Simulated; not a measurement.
Cell of (ZnO)6/(CdO)2 wurtzite (10-10) superlattice on CdO (CdO held in this type, which need not be the stable form), with its geometry taken from a PBE run:

```yaml
crystal:
  lattice:
    - [3.66994, 0.00000, 0.00000]
    - [0.00000, 5.79658, 0.00000]
    - [0.00000, 0.00000, 21.62349]
  atoms:
    - { symbol: Zn, position: [0.00000, 0.00500, 0.00340] }
    - { symbol: O, position: [0.00000, 0.36491, 0.00934] }
    - { symbol: Zn, position: [0.50000, 0.50132, 0.04100] }
    - { symbol: O, position: [0.50000, 0.86412, 0.03526] }
    - { symbol: Zn, position: [0.50000, 0.99534, 0.12168] }
    - { symbol: O, position: [0.50000, 0.36269, 0.12640] }
    - { symbol: Zn, position: [0.00000, 0.49521, 0.15787] }
    - { symbol: O, position: [0.00000, 0.86234, 0.15365] }
    - { symbol: Zn, position: [0.00000, 0.99467, 0.23993] }
    - { symbol: O, position: [0.00000, 0.36189, 0.24400] }
    - { symbol: Zn, position: [0.50000, 0.49468, 0.27555] }
    - { symbol: O, position: [0.50000, 0.86184, 0.27160] }
    - { symbol: Zn, position: [0.50000, 0.99468, 0.35782] }
    - { symbol: O, position: [0.50000, 0.36184, 0.36178] }
    - { symbol: Zn, position: [0.00000, 0.49467, 0.39345] }
    - { symbol: O, position: [0.00000, 0.86189, 0.38938] }
    - { symbol: Zn, position: [0.00000, 0.99521, 0.47551] }
    - { symbol: O, position: [0.00000, 0.36234, 0.47972] }
    - { symbol: Zn, position: [0.50000, 0.49534, 0.51170] }
    - { symbol: O, position: [0.50000, 0.86269, 0.50698] }
    - { symbol: Zn, position: [0.50000, 0.00132, 0.59238] }
    - { symbol: O, position: [0.50000, 0.36412, 0.59812] }
    - { symbol: Zn, position: [0.00000, 0.50500, 0.62998] }
    - { symbol: O, position: [0.00000, 0.86491, 0.62404] }
    - { symbol: Cd, position: [0.00000, 0.01706, 0.71993] }
    - { symbol: O, position: [0.00000, 0.40400, 0.71774] }
    - { symbol: Cd, position: [0.50000, 0.51823, 0.76638] }
    - { symbol: O, position: [0.50000, 0.90469, 0.76891] }
    - { symbol: Cd, position: [0.50000, 0.01823, 0.86700] }
    - { symbol: O, position: [0.50000, 0.40469, 0.86447] }
    - { symbol: Cd, position: [0.00000, 0.51706, 0.91345] }
    - { symbol: O, position: [0.00000, 0.90400, 0.91564] }
```

These are HSE06 (plane waves to 420 eV, PAW) values and carry that method's errors. Spin–orbit coupling is left out. Its k-point mesh 5×3×1, Fermi–Dirac width 0.01 eV. HSE06 ran on meshes of its own (5×3×1); its edges and gaps are taken over the mesh and over extra points off it, mostly where PBE has its edges.

Question: Give the plane-averaged electrostatic potential energy of an electron along the normal (the smooth PAW potential), about its mean over the cell.

Answer: 
```
z (Å) | V (eV)
    0.000 | ########## -1.69
    0.144 | ###### -3.13
    0.432 |  -4.96
    0.577 | # -4.86
    0.721 | ### -4.04
    0.865 | ####### -2.65
    1.153 | ################ 0.16
    1.297 | #################### 1.69
    1.442 | ######################### 3.10
    1.586 | ########################### 4.04
    1.874 | ############################ 4.26
    2.018 | ########################## 3.46
    2.162 | ###################### 2.13
    2.307 | ################# 0.57
    2.595 | ######## -2.28
    2.739 | #### -3.69
    2.883 | # -4.72
    3.027 |  -5.03
    3.316 | #### -3.64
    3.460 | ######### -2.21
    3.604 | ############# -0.80
    3.748 | ################# 0.66
    4.036 | ########################## 3.57
    4.181 | ############################ 4.38
    4.325 | ############################# 4.62
    4.469 | ############################ 4.16
    4.757 | #################### 1.68
    4.901 | ################ 0.12
    5.045 | ########### -1.32
    5.190 | ####### -2.75
    5.478 |  -4.91
    5.622 |  -5.01
    5.766 | ## -4.45
    5.910 | ##### -3.21
    6.199 | ############## -0.36
    6.343 | ################### 1.16
    6.487 | ####################### 2.72
    6.631 | ########################### 3.91
    6.920 | ############################# 4.56
    7.064 | ########################### 3.91
    7.208 | ####################### 2.73
    7.352 | ################### 1.17
    7.640 | ########## -1.78
    7.784 | ###### -3.20
    7.929 | ## -4.44
    8.073 |  -5.01
    8.361 | ### -4.10
    8.505 | ####### -2.75
    8.649 | ########### -1.33
    8.794 | ################ 0.11
    9.082 | ######################### 3.15
    9.226 | ############################ 4.16
    9.370 | ############################# 4.62
    9.514 | ############################ 4.39
    9.803 | ###################### 2.24
    9.947 | ################# 0.67
   10.091 | ############# -0.79
   10.235 | ######### -2.21
   10.523 | # -4.69
   10.668 |  -5.03
   10.812 | # -4.73
   10.956 | #### -3.69
   11.244 | ############# -0.89
   11.388 | ################# 0.56
   11.533 | ###################### 2.12
   11.677 | ########################## 3.45
   11.965 | ############################# 4.48
   12.109 | ########################### 4.04
   12.253 | ######################### 3.11
   12.397 | #################### 1.70
   12.686 | ############ -1.21
   12.830 | ####### -2.64
   12.974 | ### -4.03
   13.118 | # -4.85
   13.407 | ## -4.40
   13.551 | ###### -3.14
   13.695 | ########## -1.70
   13.839 | ############## -0.32
   14.127 | ####################### 2.68
   14.272 | ########################### 3.79
   14.416 | ############################# 4.48
   14.560 | ############################# 4.72
   14.848 | ########################## 3.47
   14.992 | ###################### 2.15
   15.136 | ################# 0.74
   15.281 | ############## -0.50
   15.569 | ######### -2.06
   15.713 | ######## -2.31
   15.857 | ######### -2.20
   16.001 | ######### -2.08
   16.290 | ######### -2.19
   16.434 | ######## -2.28
   16.578 | ######### -2.03
   16.722 | ########### -1.45
   17.010 | ################## 0.78
   17.155 | ###################### 2.19
   17.299 | ########################## 3.54
   17.443 | ############################# 4.42
   17.731 | ############################## 4.90
   17.875 | ############################# 4.43
   18.020 | ########################## 3.55
   18.164 | ###################### 2.20
   18.452 | ############## -0.47
   18.596 | ########### -1.44
   18.740 | ######### -2.03
   18.885 | ######## -2.28
   19.173 | ######### -2.07
   19.317 | ######### -2.08
   19.461 | ######### -2.20
   19.605 | ######## -2.31
   19.894 | ########### -1.48
   20.038 | ############## -0.51
   20.182 | ################# 0.74
   20.326 | ###################### 2.14
   20.614 | ############################ 4.33
   20.759 | ############################# 4.72
   20.903 | ############################# 4.49
   21.047 | ########################### 3.80
   21.335 | ################### 1.16
   21.479 | ############## -0.31
```
